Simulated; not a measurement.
## One-dimensional LiH body, 2 atoms a period

Levels: PBE (plane waves to 420 eV, PAW); r2SCAN (plane waves to 500 eV, PAW); HSE06. Unmarked values and the geometry are of the first. Mesh 1×1×90. No spin polarisation. Isolated but for its images some 11 Å away. A hypothetical model. Only distortions within the start's symmetry and period were free. Pairing along the axis, which can open a gap, is among the distortions not tried. HSE06 ran on a 1×1×6 mesh and at PBE's edge points. Buckling under compression is shut out by symmetry and the short period.

period along the axis (2 atoms): 3.346 Å
PBE gap: 5.00 eV, indirect, from the zone edge to Γ
electron mass along the axis (PBE): 1.0 mₑ
valence and conduction edges under the vacuum level (PBE): 5.74 and 0.74 eV
r2SCAN gap at this geometry: 5.81 eV
HSE06 gap at this geometry: 6.04 eV
axial stiffness dF/dε: 11 nN

```yaml
crystal:
  lattice:
    - [11.00000, 0.00000, 0.00000]
    - [0.00000, 11.00000, 0.00000]
    - [0.00000, 0.00000, 3.34590]
  atoms:
    - { symbol: Li, position: [0.50000, 0.50000, 0.00000] }
    - { symbol: H, position: [0.50000, 0.50000, 0.50000] }
```
